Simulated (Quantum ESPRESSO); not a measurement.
Output of a Quantum ESPRESSO run (abridged):

```
     file Mg.pbe-n-kjpaw_psl.0.3.0.UPF: wavefunction(s)  3S renormalized

     Message from routine setup:
     using ibrav=0 with symmetry is DISCOURAGED, use correct ibrav instead
     G-vector sticks info
     --------------------
     sticks:   dense  smooth     PW     G-vecs:    dense   smooth      PW
     Sum        6141    3079    881               247045    87425   13381

     bravais-lattice index     =            0
     lattice parameter (alat)  =      19.5714  a.u.
     unit-cell volume          =    2556.3914 (a.u.)^3
     number of atoms/cell      =           16
     number of atomic types    =            3
     number of electrons       =        51.00
     number of Kohn-Sham states=           31
     kinetic-energy cutoff     =      40.0000  Ry
     charge density cutoff     =     320.0000  Ry
     scf convergence threshold =      1.0E-10
     mixing beta               =       0.7000
     number of iterations used =            8  plain     mixing
     Exchange-correlation= PBESOL
                           (   1   4  10   8   0   0   0)

     crystal axes: (cart. coord. in units of alat)
               a(1) = (   1.000000   0.000000   0.000000 )
               a(2) = (   0.000000   0.310920   0.548385 )
               a(3) = (   0.000000  -0.310920   0.548385 )

     reciprocal axes: (cart. coord. in units 2 pi/alat)
               b(1) = (  1.000000  0.000000 -0.000000 )
               b(2) = ( -0.000000  1.608131  0.911768 )
               b(3) = (  0.000000 -1.608131  0.911768 )

     ./Y_pbe_v1.uspp.F.UPF
     Pseudo is Ultrasoft + core correction, Zval = 11.0
     Using radial grid of  885 points,  6 beta functions with:
     Q(r) pseudized with  6 coefficients,  rinner =    1.200   1.200   1.200
                                                       1.200   1.200

     ./Mg.pbe-n-kjpaw_psl.0.3.0.UPF
     Pseudo is Projector augmented-wave + core cor, Zval =  2.0
   [... lines left out ...]
        10        Mg     tau(  10) = (   0.7531100  -0.1531405   0.6395485  )
        11        Mg     tau(  11) = (   0.2468900   0.1531405   0.6395485  )
        12        Mg     tau(  12) = (   0.2468600   0.0000000   0.3673851  )
        13        Mg     tau(  13) = (   0.7531400   0.0000000   0.3673851  )
        14        Mg     tau(  14) = (   0.2518100   0.0000000   0.9129185  )
        15        Mg     tau(  15) = (   0.7481900   0.0000000   0.9129185  )
        16        Zr     tau(  16) = (   0.5000000   0.0000000   0.7280250  )

     number of k points=    18  Fermi-Dirac smearing, width (Ry)=  0.0073
                       cart. coord. in units 2pi/alat
        k(    1) = (   0.1666667   0.0000000   0.1823536), wk =   0.1066667
        k(    2) = (   0.1666667  -0.3216263   0.3647073), wk =   0.2133333
        k(    3) = (   0.1666667   0.9648788  -0.3647073), wk =   0.2133333
   [... 15 lines left out ...]

     Dense  grid:   247045 G-vectors     FFT dimensions: ( 120,  72,  72)

     Smooth grid:    87425 G-vectors     FFT dimensions: (  80,  50,  50)

     Initial potential from superposition of free atoms

     starting charge      50.9804, renormalised to      51.0000

     negative rho (up, down):  1.056E-01 0.000E+00
     Self-consistent Calculation

     iteration #  1     ecut=    40.00 Ry     beta= 0.70
     Davidson diagonalization with overlap
     ethr =  1.00E-02,  avg # of iterations =  2.0

     negative rho (up, down):  1.015E-01 0.000E+00

     total energy              =    -642.35949770 Ry
     estimated scf accuracy    <       3.09048112 Ry

     iteration #  2     ecut=    40.00 Ry     beta= 0.70
     Davidson diagonalization with overlap
     ethr =  6.06E-03,  avg # of iterations =  8.6

     negative rho (up, down):  1.014E-01 0.000E+00

     total energy              =    -640.59181116 Ry
     estimated scf accuracy    <      70.60705568 Ry

     iteration #  3     ecut=    40.00 Ry     beta= 0.70
     Davidson diagonalization with overlap
     ethr =  6.06E-03,  avg # of iterations =  6.0

     negative rho (up, down):  1.025E-01 0.000E+00

     total energy              =    -644.61324446 Ry
     estimated scf accuracy    <       4.19796076 Ry

   [... 16 blocks of this kind left out ...]

     iteration # 20     ecut=    40.00 Ry     beta= 0.70
     Davidson diagonalization with overlap
     ethr =  4.75E-12,  avg # of iterations =  3.4

     negative rho (up, down):  1.056E-01 0.000E+00

     total energy              =    -644.80591096 Ry
     estimated scf accuracy    <          2.5E-10 Ry

     iteration # 21     ecut=    40.00 Ry     beta= 0.70
     Davidson diagonalization with overlap
     ethr =  4.88E-13,  avg # of iterations =  6.7

     negative rho (up, down):  1.056E-01 0.000E+00
     End of self-consistent calculation

          k = 0.1667 0.0000 0.1824 ( 10940 PWs)   bands (ev):

   -44.2769 -37.7425 -22.3664 -22.3556 -22.3343 -17.8451 -17.8399 -17.7436
    -1.9555  -0.9287   0.0045   1.6870   2.0468   2.2594   2.3202   2.5706
     2.8213   3.0495   3.1082   3.1762   3.2369   3.4123   3.5640   3.8670
     3.9516   4.0600   4.1494   4.2091   4.4814   4.4853   5.1105

          k = 0.1667-0.3216 0.3647 ( 10919 PWs)   bands (ev):

   -44.2769 -37.7426 -22.3663 -22.3557 -22.3293 -17.8453 -17.8404 -17.7544
    -1.6638  -0.6420   0.2800   0.7062   1.1182   1.6000   1.9648   2.2477
     2.6306   2.8612   2.9262   3.1517   3.4939   3.6608   3.9995   4.1359
     4.3131   4.3661   4.6845   4.9008   4.9183   5.1005   5.6155

   [... 16 blocks of this kind left out ...]

     the Fermi energy is     4.5736 ev

!    total energy              =    -644.80591096 Ry
     estimated scf accuracy    <          5.4E-11 Ry
     smearing contrib. (-TS)   =      -0.02404640 Ry
     internal energy E=F+TS    =    -644.78186456 Ry

     The total energy is F=E-TS. E is the sum of the following terms:
     one-electron contribution =    -137.19960407 Ry
     hartree contribution      =      80.83278560 Ry
     xc contribution           =     -61.39608976 Ry
     ewald contribution        =    -100.77522281 Ry
     one-center paw contrib.   =    -426.24373352 Ry

     convergence has been achieved in  21 iterations

     negative rho (up, down):  1.056E-01 0.000E+00

     Forces acting on atoms (cartesian axes, Ry/au):

     atom    1 type  1   force =     0.00000000    0.00000000    0.00243902
     atom    2 type  2   force =     0.00000000    0.00000000    0.00068589
     atom    3 type  2   force =     0.00000000    0.00000000    0.00152276
     atom    4 type  2   force =     0.00000000    0.00033261    0.00041780
     atom    5 type  2   force =     0.00000000   -0.00033261    0.00041780
     atom    6 type  2   force =     0.00000000   -0.00052262   -0.00019221
     atom    7 type  2   force =     0.00000000    0.00052262   -0.00019221
     atom    8 type  2   force =     0.00058887    0.00112660    0.00017666
     atom    9 type  2   force =    -0.00058887   -0.00112660    0.00017666
     atom   10 type  2   force =    -0.00058887    0.00112660    0.00017666
     atom   11 type  2   force =     0.00058887   -0.00112660    0.00017666
     atom   12 type  2   force =    -0.00122707    0.00000000   -0.00012332
     atom   13 type  2   force =     0.00122707    0.00000000   -0.00012332
     atom   14 type  2   force =     0.00392204    0.00000000   -0.00251303
     atom   15 type  2   force =    -0.00392204    0.00000000   -0.00251303
     atom   16 type  3   force =     0.00000000    0.00000000   -0.00053279

     Total force =     0.007952     Total SCF correction =     0.000005

     negative rho (up, down):  1.056E-01 0.000E+00
          total   stress  (Ry/bohr**3)                   (kbar)     P=      -10.01
  -0.00005871   0.00000000   0.00000000           -8.64        0.00        0.00
   0.00000000  -0.00009823   0.00000000            0.00      -14.45        0.00
   0.00000000   0.00000000  -0.00004719            0.00        0.00       -6.94

   JOB DONE.
```

Problem. Reconstruct the input of this run.

Solution. Other spellings and defaults could give the same log, and not every line can be read from it. The input that was run (DFT, PBEsol, plane waves, SSSP 1.1.2 efficiency (PBE) pseudopotentials):

```fortran
&CONTROL
    calculation = 'scf'
    outdir = './work'
    pseudo_dir = './'
    tprnfor = .true.
    tstress = .true.
/
&SYSTEM
    ibrav = 0
    celldm(1) = 19.5713643494
    nat = 16
    ntyp = 3
    ecutwfc = 40
    ecutrho = 320
    occupations = 'smearing'
    smearing = 'fd'
    degauss = 0.0073499
    input_dft = 'pbesol'
/
&ELECTRONS
    conv_thr = 1e-10
/
ATOMIC_SPECIES
Y     88.9058  Y_pbe_v1.uspp.F.UPF
Mg    24.3050  Mg.pbe-n-kjpaw_psl.0.3.0.UPF
Zr    91.2240  Zr_pbe_v1.uspp.F.UPF
ATOMIC_POSITIONS {bohr}
Y     9.7856821747    0.0000000000    3.5681744363
Mg    0.0000000000    0.0000000000    3.5825561777
Mg    0.0000000000    0.0000000000   14.3197067207
Mg    9.7856821747   -3.0379382998    8.9671230870
Mg    9.7856821747    3.0379382998    8.9671230870
Mg    0.0000000000   -3.0474310964    8.9435112728
Mg    0.0000000000    3.0474310964    8.9435112728
Mg    4.8319741442   -2.9971679557   12.5168373776
Mg   14.7393902052    2.9971679557   12.5168373776
Mg   14.7393902052   -2.9971679557   12.5168373776
Mg    4.8319741442    2.9971679557   12.5168373776
Mg    4.8313870033    0.0000000000    7.1902267396
Mg   14.7399773461    0.0000000000    7.1902267396
Mg    4.9282652568    0.0000000000   17.8670598299
Mg   14.6430990926    0.0000000000   17.8670598299
Zr    9.7856821747    0.0000000000   14.2484419723
K_POINTS {automatic}
3 5 5  1 1 1
CELL_PARAMETERS {alat}
   1.0000000000     0.0000000000     0.0000000000
   0.0000000000     0.3109198665     0.5483850099
   0.0000000000    -0.3109198665     0.5483850099
```

The starting cell comes from a database of computed structures (which also holds hypothetical and non-ambient phases and stackings), without a prior relaxation at this level.
